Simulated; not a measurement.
Starting structure for Ti on a Ga site (surface) in a 2x2 cell of the 1x1 (10-10) surface of wurtzite GaN (cut with top plane Ga + N).

Host crystal: wurtzite GaN, with a band gap (PBE, scalar-relativistic without spin-orbit coupling).

```yaml
crystal:
  lattice:
    - [6.43695, 0.00000, 0.00000]
    - [0.00000, 10.48619, 0.00000]
    - [0.00000, 0.00000, 28.50000]
  atoms:
    - { symbol: Ga, position: [0.25000, 0.51406, 0.34683] }
    - { symbol: Ga, position: [0.25000, 0.01406, 0.34683] }
    - { symbol: Ga, position: [0.75000, 0.51406, 0.34683] }
    - { symbol: Ga, position: [0.75000, 0.01406, 0.34683] }
    - { symbol: N, position: [0.25000, 0.18665, 0.33765] }
    - { symbol: N, position: [0.25000, 0.68665, 0.33765] }
    - { symbol: N, position: [0.75000, 0.18665, 0.33765] }
    - { symbol: N, position: [0.75000, 0.68665, 0.33765] }
    - { symbol: Ga, position: [0.00000, 0.24634, 0.36591] }
    - { symbol: Ga, position: [0.00000, 0.74634, 0.36591] }
    - { symbol: Ga, position: [0.50000, 0.24634, 0.36591] }
    - { symbol: Ga, position: [0.50000, 0.74634, 0.36591] }
    - { symbol: N, position: [0.00000, 0.43417, 0.36879] }
    - { symbol: N, position: [0.00000, 0.93417, 0.36879] }
    - { symbol: N, position: [0.50000, 0.43417, 0.36879] }
    - { symbol: N, position: [0.50000, 0.93417, 0.36879] }
    - { symbol: Ga, position: [0.00000, 0.50002, 0.43656] }
    - { symbol: Ga, position: [0.00000, 0.00002, 0.43656] }
    - { symbol: Ga, position: [0.50000, 0.50002, 0.43656] }
    - { symbol: Ga, position: [0.50000, 0.00002, 0.43656] }
    - { symbol: N, position: [0.00000, 0.18716, 0.43473] }
    - { symbol: N, position: [0.00000, 0.68716, 0.43473] }
    - { symbol: N, position: [0.50000, 0.18716, 0.43473] }
    - { symbol: N, position: [0.50000, 0.68716, 0.43473] }
    - { symbol: Ga, position: [0.25000, 0.24742, 0.46645] }
    - { symbol: Ga, position: [0.25000, 0.74742, 0.46645] }
    - { symbol: Ga, position: [0.75000, 0.24742, 0.46645] }
    - { symbol: Ga, position: [0.75000, 0.74742, 0.46645] }
    - { symbol: N, position: [0.25000, 0.43618, 0.46737] }
    - { symbol: N, position: [0.25000, 0.93618, 0.46737] }
    - { symbol: N, position: [0.75000, 0.43618, 0.46737] }
    - { symbol: N, position: [0.75000, 0.93618, 0.46737] }
    - { symbol: Ga, position: [0.25000, 0.49742, 0.53355] }
    - { symbol: Ga, position: [0.25000, 0.99742, 0.53355] }
    - { symbol: Ga, position: [0.75000, 0.49742, 0.53355] }
    - { symbol: Ga, position: [0.75000, 0.99742, 0.53355] }
    - { symbol: N, position: [0.25000, 0.18618, 0.53263] }
    - { symbol: N, position: [0.25000, 0.68618, 0.53263] }
    - { symbol: N, position: [0.75000, 0.18618, 0.53263] }
    - { symbol: N, position: [0.75000, 0.68618, 0.53263] }
    - { symbol: Ga, position: [0.00000, 0.25002, 0.56344] }
    - { symbol: Ga, position: [0.00000, 0.75002, 0.56344] }
    - { symbol: Ga, position: [0.50000, 0.25002, 0.56344] }
    - { symbol: Ga, position: [0.50000, 0.75002, 0.56344] }
    - { symbol: N, position: [0.00000, 0.43716, 0.56527] }
    - { symbol: N, position: [0.00000, 0.93716, 0.56527] }
    - { symbol: N, position: [0.50000, 0.43716, 0.56527] }
    - { symbol: N, position: [0.50000, 0.93716, 0.56527] }
    - { symbol: Ga, position: [0.00000, 0.49634, 0.63409] }
    - { symbol: Ga, position: [0.00000, 0.99634, 0.63409] }
    - { symbol: Ga, position: [0.50000, 0.49634, 0.63409] }
    - { symbol: Ga, position: [0.50000, 0.99634, 0.63409] }
    - { symbol: N, position: [0.00000, 0.18417, 0.63121] }
    - { symbol: N, position: [0.00000, 0.68417, 0.63121] }
    - { symbol: N, position: [0.50000, 0.18417, 0.63121] }
    - { symbol: N, position: [0.50000, 0.68417, 0.63121] }
    - { symbol: Ti, position: [0.25000, 0.26406, 0.65317] }
    - { symbol: Ga, position: [0.25000, 0.76406, 0.65317] }
    - { symbol: Ga, position: [0.75000, 0.26406, 0.65317] }
    - { symbol: Ga, position: [0.75000, 0.76406, 0.65317] }
    - { symbol: N, position: [0.25000, 0.43665, 0.66235] }
    - { symbol: N, position: [0.25000, 0.93665, 0.66235] }
    - { symbol: N, position: [0.75000, 0.43665, 0.66235] }
    - { symbol: N, position: [0.75000, 0.93665, 0.66235] }
```

Method: PBE (plane waves to 420 eV, PAW).

Slab: 64 atoms, 9.3 Å thick at the start (thin: gaps and levels are the slab's own); k 3x2x1, smearing 0.01 eV, dipole-corrected; 16 atoms held, the rest relaxed; symmetry of the start imposed; spin-polarised, no spin-orbit, no U. Held atoms (counted from 1): 1, 2, 3, 4, 5, 6, 7, 8, 9, 10, 11, 12, 13, 14, 15, 16.

Q: Which atoms move most when this structure relaxes, how far, and what energy is gained?

A: the energy falls by 0.32 eV. The run ends with a moment of 0.7 μB a cell, a value that depends on the mesh. Moves over a fifth of the largest (Å, atoms counted from 1):

```json
[
 {"atom": "Ti57", "Δx": "0.00", "Δy": "-0.19", "Δz": "0.27"},
 {"atom": "N61", "Δx": "0.00", "Δy": "-0.18", "Δz": "-0.11"},
 {"atom": "Ga59", "Δx": "0.00", "Δy": "-0.02", "Δz": "0.09"}
]
```

Path of the relaxation:

```json
[
 {"step": "1", "E − E_final (eV)": "0.318"},
 {"step": "2", "E − E_final (eV)": "0.093"},
 {"step": "3", "E − E_final (eV)": "0.041"},
 {"step": "4", "E − E_final (eV)": "0.012"},
 {"step": "5", "E − E_final (eV)": "0.001"},
 {"step": "6", "E − E_final (eV)": "0.000"},
 {"step": "7", "E − E_final (eV)": "0.000"}
]
```
